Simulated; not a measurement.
# (HgSe)7/(CuI)7 zinc blende (110) superlattice on GaSb (the substrate's cell is 0.3 % off cubic on its mesh, so the two in-plane strains differ)

A (110) superlattice of 7 layers of HgSe and 7 of CuI (both in the zinc blende type), in-plane lattice that of GaSb; the cell holds Hg7Se7Cu7I7; the substrate's cell, relaxed on its own mesh, departs from cubic by 0.3 %.

Methods: PBE (plane waves to 420 eV, PAW); HSE06 (plane waves to 420 eV, PAW). Geometries and values that name no level are of the first. No spin–orbit coupling; with elements this heavy it can move edges by tenths of an eV. Its k-point mesh 7×5×1, Fermi–Dirac width 0.01 eV. HSE06 ran on meshes of its own (4×3×1); its edges and gaps are taken over the mesh and over extra points off it, mostly where PBE has its edges.

* **period**: 30.49 Å
* **in-plane lattice vector**: 4.400 Å
* **strain of bulk HgSe held on this lattice, in plane and along the normal**: -0.61 and -0.95 %, then +0.80 %
* **strain of bulk CuI held on this lattice, in plane and along the normal**: +2.34 and +1.99 %, then -1.67 %
* **PBE gap of the superlattice over the mesh and listed points off it**: under 0.05 eV, a closing that PBE's small gaps can cause
* **band offsets**: not given, since the middle of a layer isn't like its bulk (the averaged potential bends, or planes rumple or pair)
* **HSE06 gap of the superlattice over the mesh and listed points off it**: 0.25 eV

```xyz
28
Lattice="4.3996 0.0000 0.0000 0.0000 6.2011 0.0000 0.0000 0.0000 30.4921" Properties=species:S:1:pos:R:3 pbc="T T T"
Hg     0.0000     0.2661     0.3457
Se     2.1998     1.7011    -0.1424
Hg     2.1998     3.1420     2.1286
Se     0.0000     4.7150     2.3162
Hg     0.0000     0.1085     4.5433
Se     2.1998     1.6663     4.4464
Hg     2.1998     3.1494     6.7146
Se     0.0000     4.7272     6.7146
Hg     0.0000     0.1085     8.8858
Se     2.1998     1.6663     8.9828
Hg     2.1998     3.1420    11.3006
Se     0.0000     4.7150    11.1130
Hg     0.0000     0.2661    13.0835
Se     2.1998     1.7011    13.5716
Cu     2.1998     3.0148    15.5646
I      0.0000     4.5054    15.6538
Cu     0.0000    -0.0898    17.7328
I      2.1998     1.4135    17.7229
Cu     2.1998     3.0041    19.8348
I      0.0000     4.5103    19.8521
Cu     0.0000    -0.0917    21.9606
I      2.1998     1.4121    21.9606
Cu     2.1998     3.0041    24.0864
I      0.0000     4.5103    24.0692
Cu     0.0000    -0.0898    26.1885
I      2.1998     1.4135    26.1984
Cu     2.1998     3.0148    28.3567
I      0.0000     4.5054    28.2675
```
